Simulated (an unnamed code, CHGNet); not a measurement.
For Au2S (Pn-3m, No. 224; start mp-947), the machine-learned potential CHGNet-r²SCAN (trained on r²SCAN data) gives:

```
Quantity                       Result
---------------------  --------------
lattice parameter a           5.277 Å
enthalpy of formation  -0.136 eV/atom
```

Q: What does PBEsol (unnamed code, PAW) give for the same quantities?

A: 
- lattice constant a: 5.236 Å (drops by 0.8 %)
- formation enthalpy: 0.007 eV/atom (moves by +0.143 eV/atom)

Changes are worked out from the printed values.

Unless a cell is named, each level is at its own relaxed cell (CHGNet-r²SCAN 24.50, PBEsol 23.93 Å³/atom).

Levels without +SOC leave out spin–orbit coupling, which shifts energies and cells of such heavy elements.

Caveats: the relaxation could not lower the start's symmetry, so the cell can be a saddle point above a distorted one (CHGNet-r²SCAN, PBEsol). The unnamed code's density-functional and Hartree–Fock values are scalar-relativistic unless marked +SOC, with PAW data made under PBE.

A start named mp-… is a Materials Project structure, which can be a computed phase never made.
